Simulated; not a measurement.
Base system: CdIn2Te4 (space group I-4, No. 82; a = 6.234 Å, c = 12.420 Å). Axes: x, y, z lie along a, b, c of the conventional cell.

Calculations: PBEsol, scalar-relativistic without spin-orbit coupling.

Strains are applied to the cell and any free atomic positions relax.

One change was made to it. Results:

The energy grows by 3.4 meV/atom; the electron mass changes from 0.12 mₑ along c, 0.073 mₑ across (at Γ) to 0.081 mₑ along x, 0.077 mₑ along y, 0.12 mₑ along z (at Γ); the band gap decreases by 0.015 eV, from 0.80 eV to 0.79 eV; the pressure (mean of the normal stresses, compression positive) goes from zero to -0.68 GPa.

What was done to the base?
(A) uniaxial strain ε_xx = +1.50 %
(B) uniaxial strain ε_xx = +0.75 %
(C) uniaxial strain ε_xx = +2.25 %
(D) uniaxial strain ε_xx = +3.00 %

D, uniaxial strain ε_xx = +3.00 %. For comparison, the energy relative to the base in the other runs: uniaxial strain ε_xx = +0.75 % gives +0.2 meV/atom; uniaxial strain ε_xx = +2.25 % gives +1.9 meV/atom; uniaxial strain ε_xx = +1.50 % gives +0.9 meV/atom.

Spin-orbit coupling, missing from the scalar runs, can matter with Te. Masses are band curvatures over ±0.01 Å⁻¹ around the edge. No phonon test of stability was made.
